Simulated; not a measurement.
## CsPbCl3, pressure series

The parent structure is CsPbCl₃ in the cubic perovskite structure (space group Pm-3m, No. 221; a = 5.619 Å).

Cell and atoms are relaxed at each pressure.

Computed with PBEsol/PAW, without spin-orbit coupling.

Notes on the quantities. electron mass: degenerate bands, along [100].

| case | electron mass | volume per atom | band gap |
|---|---|---|---|
| base | 0.10, 0.83, 0.83 mₑ (at R) | 35.48 Å³ | 1.83 eV |
| pressure −2 GPa | 0.12, 0.97, 0.97 mₑ (at R) | 39.27 Å³ | 2.22 eV |
| pressure −1 GPa | 0.11, 0.88, 0.88 mₑ (at R) | 37.08 Å³ | 2.02 eV |
| pressure 0.3 GPa | 0.10, 0.81, 0.81 mₑ (at R) | 35.06 Å³ | 1.78 eV |
| pressure 0.7 GPa | 0.099, 0.80, 0.80 mₑ (at R) | 34.55 Å³ | 1.71 eV |
| pressure 1.5 GPa | 0.094, 0.77, 0.77 mₑ (at R) | 33.64 Å³ | 1.58 eV |
| pressure 3 GPa | 0.084, 0.73, 0.73 mₑ (at R) | 32.23 Å³ | 1.35 eV |
| pressure 5 GPa | 0.072, 0.68, 0.68 mₑ (at R) | 30.76 Å³ | 1.07 eV |
| pressure 7.5 GPa | 0.056, 0.63, 0.63 mₑ (at R) | 29.30 Å³ | 0.74 eV |
| pressure 10 GPa | 0.038, 0.60, 0.60 mₑ (at R) | 28.13 Å³ | 0.44 eV |

Spin-orbit coupling, missing from the scalar runs, can matter with Pb. Load acts through the strain it causes; cell and atoms are relaxed under it. Masses are band curvatures over ±0.01 Å⁻¹ around the edge. No phonon test of stability was made. No other phases were tried under pressure. Many cubic perovskites are stable only at high temperature; tilts and polar distortions were not tested. This is not the structure that CsPbCl3 has at room temperature and ambient pressure.
